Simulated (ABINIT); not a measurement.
A self-consistent single point of body-centred tetragonal Sn (I4/mmm, neither white nor grey tin) with every second atom taken out (1 atom left in the cell), with ABINIT.

Level of theory: LDA (PW92), norm-conserving pseudopotentials (PseudoDojo nc-sr-04 LDA standard) (plane waves; ABINIT).

The change in words: 2 x 1 x 1 supercell, one Sn atom taken out, nothing relaxed; ngkpt: 6 6 6 → 3 6 6. Reference geometry:
```
Sn
1.0
   -2.02310     2.02310     1.65578
    2.02310    -2.02310     1.65578
    2.02310     2.02310    -1.65578
Sn
1
Direct
  0.00000   0.00000   0.00000
```

Reference input (self-consistent single point, DFT, LDA (PW92), plane waves, norm-conserving pseudopotentials (PseudoDojo nc-sr-04 LDA standard)): pseudos = [Sn.upf]; ecut = 72 Ry; ixc = 7; occopt = 7; tsmear = 0.00367493 Ha; ngkpt = 6 6 6; nshiftk = 1; shiftk = 0 0 0; potentials = PseudoDojo nc-sr-04 LDA standard; nband = 12; kptopt = 1; nstep = 50. This run's input differs from it in these lines:

```diff
@@ -3,3 +3,3 @@
 pseudos "Sn.upf"
-acell 6.2468195451 6.2468195451 6.2468195451
+acell 12.4936390902 6.2468195451 6.2468195451
 rprim
@@ -12,3 +12,3 @@
 typat 1
-xred    0.0000000000    0.0000000000    0.0000000000
+xred    0.5000000000    0.0000000000    0.0000000000
 ecut 72 Ry
@@ -19,3 +19,3 @@
 kptopt 1
-ngkpt 6 6 6
+ngkpt 3 6 6
 nshiftk 1
```

Output (repeated stretches shortened):

```
--- !BeginCycle
solver: {iscf: 7, nstep: 50, nline: 4, wfoptalg: 0, }
tolerances: {tolvrs: 1.00E-12, }
...

     iter   Etot(hartree)      deltaE(h)  residm     vres2
 ETOT  1  -78.430971172539    -7.843E+01 4.082E-01 5.003E+00
 ETOT  2  -78.542577384370    -1.116E-01 5.116E-03 4.667E+00
 ETOT  3  -78.543194061224    -6.167E-04 6.435E-04 1.434E+00
 ETOT  4  -78.543382695285    -1.886E-04 4.997E-04 7.524E-02
 ETOT  5  -78.543390947947    -8.253E-06 1.151E-04 4.901E-03
   [... 3 lines left out ...]
 ETOT  9  -78.543391306767    -6.567E-11 2.947E-06 7.242E-09
 ETOT 10  -78.543391306770    -3.212E-12 1.940E-07 4.130E-11
 ETOT 11  -78.543391306768     1.990E-12 4.762E-07 1.006E-12
 ETOT 12  -78.543391306771    -2.487E-12 3.679E-08 4.712E-14
 At SCF step   12       vres2   =  4.71E-14 < tolvrs=  1.00E-12 =>converged.

 Cartesian components of stress tensor (hartree/bohr^3)
  sigma(1 1)=  2.98331734E-04  sigma(3 2)= -8.19713180E-05
  sigma(2 2)=  1.60544288E-04  sigma(3 1)=  1.57712320E-12
  sigma(3 3)=  1.18269535E-04  sigma(2 1)= -3.97215464E-12

 ----iterations are completed or convergence reached----

 reduced coordinates (array xred) for    1 atoms
       0.500000000000     -0.000000000000      0.000000000000
 cartesian forces (eV/Angstrom) at end:
    1     -0.00000000000000    -0.00000000000000    -0.00000000000000
 frms,max,avg= 0.0000000E+00 0.0000000E+00   0.000E+00  0.000E+00  0.000E+00 e/A
 length scales= 12.493639090200  6.246819545100  6.246819545100 bohr
              =  6.611349058883  3.305674529441  3.305674529441 angstroms
   [... lines left out ...]
 Fermi (or HOMO) energy (hartree) =   0.02936   Average Vxc (hartree)=  -0.27740
 Fermi (or HOMO) energy (eV) =   0.79898   Average Vxc (eV)=  -7.54857
   [... lines left out ...]
total_energy        : -7.85433913067708E+01
total_energy_eV     : -2.13727437051473E+03
band_energy         : -8.03537373906487E+00
...

-Cartesian components of stress tensor (GPa)         [Pressure= -5.6601E+00 GPa]
- sigma(1 1)=  8.77722116E+00  sigma(3 2)= -2.41167903E+00
- sigma(2 2)=  4.72337523E+00  sigma(3 1)=  4.64005586E-08
- sigma(3 3)=  3.47960927E+00  sigma(2 1)= -1.16864804E-07

 Calculation completed.
```

The run converged in 12 iterations. Against the reference run the free energy goes up by 872 meV/atom. Half of all sites are empty here, so this is the cost of a sparse, unrelaxed crystal and not the formation energy of an isolated vacancy.

The starting cell comes from a database of computed structures (which also holds hypothetical and non-ambient phases and stackings), without a prior relaxation at this level. Its lattice was rescaled by up to half a per cent.

Cost on one core of a shared machine: roughly 90 s.
